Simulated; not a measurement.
A 16-atom cell of (Al,Ga)N started in the zinc blende structure, site fractions Al 0.125, Ga 0.875, short-range order -0.14 in the first shell of the mixed sites (0 is random, a negative value favours unlike neighbours), space group F-43m at the end, an ordered arrangement that its symmetry holds. The mixed sublattice has 8 sites.

The mixing enthalpy is taken against the end members in the zinc blende type (which need not be the stable form of AlN and GaN), relaxed in the same cell and mesh.

Levels used, each named beside its values: PBE (plane waves to 420 eV, PAW); HSE06 (plane waves to 420 eV, PAW). Geometries and values that name no level are of the first. No spin–orbit coupling; PBE gaps are too small against experiment. Its k-point mesh 4×4×4, Fermi–Dirac width 0.01 eV. HSE06 ran on meshes of its own (3×3×3); its edges and gaps are taken over the mesh and over extra points off it, mostly where PBE has its edges.

```tsv
cell	energy at zero smearing (eV)
AlN	-7393.687
GaN	-33343.259
AlGa7N8	-30099.531
```

Task: Work out the mixing enthalpy per mixed site and the interaction parameter Ω of a regular solution.

Result: With x = 7/8 of the second end member, ΔH = [-30099.531 − 1/8 × (-7393.687) − 7/8 × (-33343.259)] / 8 = 4 meV against the separate end members. Ω = ΔH / x(1 − x) = 36 meV.
